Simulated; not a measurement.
# What Si on a Pt site, symmetric start does to Pt

The parent structure is a 12-atom supercell of Pt in the fcc (Cu type) structure (space group Fm-3m, No. 225; a = 3.918 Å) at its relaxed geometry.

The change: a neutral Si on a Pt site, symmetric start, atoms relaxed at fixed cell.

Calculations: DFT with PBEsol, PAW potentials and a 420 eV plane-wave cutoff, no SOC. k-mesh 7×5×7 (Γ-centred); smearing 0.05 eV (Fermi–Dirac).

The pressure drops by 3.3 GPa (-0.1 GPa → -3.4 GPa) and the energy gained by relaxation amounts to 0.08 eV. The largest displacement of a host atom from its site in the perfect cell comes out as 0.04 Å and the mean distance from the defect site to its nearest host atoms shrinks by 0.03 Å (2.77 Å → 2.74 Å).

Final structure:

```
Pt11Si
1.0
    0.00000     3.91826     3.91826
    3.91826    -3.91826     3.91826
    3.91826     3.91826     0.00000
Si Pt
1 11
Direct
  0.00000   0.00000   0.00000
  0.00000   0.00000   0.50000
  0.16441   0.32789   0.16441
  0.16441   0.32789   0.67117
  0.33333   0.66507   0.33333
  0.32883   0.67211   0.83559
  0.50000   0.00000   0.00000
  0.50000   0.00000   0.50000
  0.67117   0.32789   0.16441
  0.66667   0.33493   0.66667
  0.83559   0.67211   0.32883
  0.83559   0.67211   0.83559
```

In so small a cell the defect repeats every few ångströms: this is an ordered compound, not a dilute defect. The defect started on the symmetric site and kept its symmetry, so it may sit on a saddle. The final runs are not spin-polarised. The defect cell is not spin-polarised.
